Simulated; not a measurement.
# H on the 1x1 (100) surface of rock-salt ZrC (cut with top plane C + Zr), one in a 2x2 cell, started at the site 'bridge C-Zr (span 2.4 Å)'

Host crystal: rock-salt ZrC, a metal or without a clear band gap (PBE).

These are r2SCAN, at the PBE geometry (plane waves to 500 eV, PAW) values and carry that method's errors.

Model: 33-atom slab, 7.0 Å thick at the start under the adsorbate (thin: gaps and levels are the slab's own), 4x4x1 mesh, Fermi-Dirac 0.1 eV, dipole correction, single point; on the structure that PBE left under its start's symmetry; no spin, no spin-orbit, no U, no dispersion correction. At the end it is bonded to C. In PBE it is, or lies within 0.03 eV of, the lowest of the starts that converged; the order may differ at this level.

The adsorption energy against ½ H2(g) at the same level is -0.60 eV, the work function of the top face is 3.30 eV and the change of the work function is -0.69 eV. The change of the step from the bottom to the top vacuum level, against the clean slab is -0.61 eV, the height of the binding atom over the mean of the host atoms within 0.3 Å of the top one is 1.208 Å and the nearest host atoms of the binding atom is C at 1.13 Å, Zr at 2.57 Å, Zr at 2.71 Å. The note comes out as in the relaxation the adsorbate left its starting site by 1.0 Å and the cost is roughly 4 core-minutes.

A negative adsorption energy means that the adsorbate is more stable on the surface than in its reference.
